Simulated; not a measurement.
The reference is CdSe in the wurtzite structure (space group P6_3mc, No. 186; a = 4.302 Å, c = 7.021 Å). Axes: x lies along a and z along c of the hexagonal cell.

Level of theory: plane-wave PAW DFT at the PBEsol level (unnamed code 420 eV), no SOC.

Before the change:

| Item | Value |
|---|---|
| Valence-band top at Γ | 0.00, 0.00, -0.05 eV |

One thing is altered: tensor shear ε_xz = −0.31 % (engineering shear γ = -0.0062), atoms relaxed at fixed cell.

### Question
What happens to the stress, energy relative to the base and valence-band top at Γ?

### Answer
The stress (xx, yy, zz, yz, xz, xy; compression positive) comes out as (0.00, 0.00, 0.00, 0.00, 0.08, 0.00) GPa; the energy is nearly the same; the valence-band top at Γ (three highest levels, from the VBM) goes from 0.00, 0.00, -0.05 eV to 0.00, 0.00, -0.06 eV.

The levels and masses belong to the bands next to the band gap. The cells carry an imposed strain or load. No phonon test of stability was made.
